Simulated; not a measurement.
Base system: Nb₄GaSe₈ (space group F-43m, No. 216; a = 10.365 Å). Axes: x, y, z lie along the cube axes.

Method: PBEsol, PAW, cutoff 420 eV, no SOC.

Strains are applied to the cell and any free atomic positions relax; under biaxial strain the out-of-plane vector relaxes too.

One change was made to it. Results:

The pressure goes from zero to -1.8 GPa; the energy grows by 3.1 meV/atom.

Problem. Which of these changes matches the shifts?
(A) biaxial strain −1.33 %, plane normal [111], relaxed out of plane
(B) biaxial strain +1.33 %, plane normal [110], relaxed out of plane
(C) isotropic strain +0.84 %
(D) tensor shear ε_xy = −0.77 %

Solution. C, isotropic strain +0.84 %. For comparison, the energy relative to the base in the other runs: biaxial strain +1.33 %, plane normal [110], relaxed out of plane gives +1.7 meV/atom; biaxial strain −1.33 %, plane normal [111], relaxed out of plane gives +1.3 meV/atom; tensor shear ε_xy = −0.77 % gives -0.3 meV/atom.

A biaxial case was relaxed in a doubled cell and then solved in the primitive one. Without a gap, meshes like the base's 6×6×6 leave anisotropic stresses uncertain by several tenths of a GPa, and small strain energies with them. The shear run ends slightly below the base, so the cubic cell may be unstable against this shear at this level, though so small a difference may also come from the mesh. The final runs are not spin-polarised and give a metal, whereas the real compound is a Mott insulator. An odd electron count without spin: Nb4GaSe8.
